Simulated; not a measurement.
## HfS2: response to strain

The parent structure is HfS$_{2}$ in the CdI2 type structure (space group P-3m1, No. 164; a = 3.547 Å, c = 5.577 Å; layered, stacked along the Cartesian z axis). Axes: x lies along a and z along c of the hexagonal cell.

The strain is applied along x with all other cell strains held at zero (no Poisson contraction or expansion), and free atomic positions relax.

Level of theory: PBEsol-D3(BJ) (PAW; 420 eV plane waves; spin-orbit coupling left out).

```tsv
uniaxial strain ε_xx (%)	band gap (eV)
-3	0.21
-2.5	0.25
-2	0.29
-1.5	?
-1	0.37
-0.5	0.41
0	0.45
```

### Question
Fit E_g = E₀ + Dε (ε in %) to the rows shown and predict the withheld row.

### Answer
Least squares on the printed values gives E₀ = 0.45 eV, D = 80.0 meV per % of strain (largest residual 0.00 eV); this predicts 0.33 eV, and the run gives 0.33 eV, in agreement.

With Hf present, leaving out spin-orbit coupling can change the band edges. Stability against distortions was not tested. Semilocal functionals such as PBEsol usually underestimate band gaps, so all the gaps here, the unstrained one included, are likely too small.
